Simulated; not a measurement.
**HfO2: pressure series**

Consider HfO₂ (space group P4_2/nmc, No. 137; a = 3.568 Å, c = 5.167 Å).

Cell and atoms are relaxed at each pressure. At 75 and 100 GPa the tetragonal cell relaxes into the cubic fluorite structure (Fm-3m), so no tetragonal a is listed there.

All numbers come from Kohn–Sham DFT with the PBEsol functional, run with PAW and 420 eV plane waves, without spin-orbit coupling, earlier PAW set.

Notes on the quantities. enthalpy: H = E + PV relative to the base's energy.

| variant | lattice parameter a | enthalpy | band gap |
|---|---|---|---|
| base | 3.568 Å | – | 4.57 eV |
| pressure −2 GPa | 3.577 Å | -0.14 eV/atom | 4.58 eV |
| pressure −1 GPa | 3.572 Å | -0.07 eV/atom | 4.58 eV |
| pressure 3 GPa | 3.554 Å | +0.20 eV/atom | 4.53 eV |
| pressure 15 GPa | (withheld) | +0.99 eV/atom | (withheld) |
| pressure 30 GPa | 3.458 Å | +1.93 eV/atom | 4.30 eV |
| pressure 50 GPa | 3.404 Å | +3.12 eV/atom | 4.00 eV |
| pressure 75 GPa | – | +4.53 eV/atom | 4.09 eV |
| pressure 100 GPa | – | +5.88 eV/atom | 4.12 eV |

### Question
Complete the table.

### Answer

- pressure 15 GPa, lattice parameter a: 3.507 Å
- pressure 15 GPa, band gap: 4.42 eV

With Hf present, leaving out spin-orbit coupling can change the band edges. Load acts through the strain it causes; cell and atoms are relaxed under it. Stability against distortions was not tested. Competing high-pressure phases were not computed. This is not the structure that HfO2 has at room temperature and ambient pressure.
